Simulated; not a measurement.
Consider a (001) superlattice of 6 double layers of BeTe and 6 of HgS (both in the zinc blende type), in-plane lattice that of Ge; the last plane of HgS is replaced by that of BeTe, so both interfaces are alike; the cell holds Be6Te7Hg6S5 (HgS held in this type, which need not be the stable form).

Computed with PBE (plane waves to 420 eV, PAW). Scalar-relativistic, without spin–orbit coupling; with elements this heavy it can move edges by tenths of an eV. Its k-point mesh 8×8×1, Fermi–Dirac width 0.01 eV.

**Question.** Predict its period and gap.

**Answer.** 
- period = 36.41 Å
- in-plane lattice vector = 4.078 Å
- strain of bulk BeTe held on this lattice, in plane and along the normal = +1.82 %, then -1.37 %
- strain of bulk HgS held on this lattice, in plane and along the normal = -3.76 %, then +5.35 %
- PBE gap of the superlattice over the mesh and listed points off it = under 0.05 eV, a closing that PBE's small gaps can cause
